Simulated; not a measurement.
Model: C(100) 2x1 dimer surface, 2 rows of 3 dimers, 6 layers, bottom layer H-capped and fixed; cell 10.1 x 7.5 Å; about 4 Å thick over the host's atoms, 24 atoms held. Calculation: PBE-D3(BJ) (plane waves to 420 eV, PAW). k mesh 1 x 2 x 1. Some slab states were started with spin and the others were run without it. Results hold for this slab, coverage and mesh. Energies are static: no zero-point or thermal part. Each state was relaxed from one prepared geometry.

One SiH2 a cell is brought to C(100)-2x1. Relaxed result near the molecule:

| atom | x (Å) | y (Å) | z (Å) |
|---|---|---|---|
| C(1) | 2.620 | 8.168 | 6.251 |
| C(15) | 2.620 | 3.149 | 6.250 |
| C(17) | 3.094 | 4.410 | 5.530 |
| C(29) | 2.868 | 5.659 | 6.392 |
| C(31) | 3.094 | 6.908 | 5.531 |
| C(42) | 6.183 | 8.169 | 6.251 |
| C(56) | 6.183 | 3.149 | 6.250 |
| C(58) | 5.708 | 4.410 | 5.531 |
| C(70) | 5.934 | 5.659 | 6.393 |
| C(72) | 5.708 | 6.908 | 5.531 |
| Si(a0) | 4.401 | 5.658 | 7.670 |
| H(a1) | 4.401 | 4.413 | 8.487 |
| H(a2) | 4.400 | 6.898 | 8.494 |

Problem. What is the adsorption energy against the free SiH2 and the slab before, and how much of it is dispersion?

Solution. -4.45 eV (negative: bound); the D3 term gives -0.42 eV of it. Bonds to the surface: C(29)-Si(a0) 2.00 Å, C(70)-Si(a0) 2.00 Å.
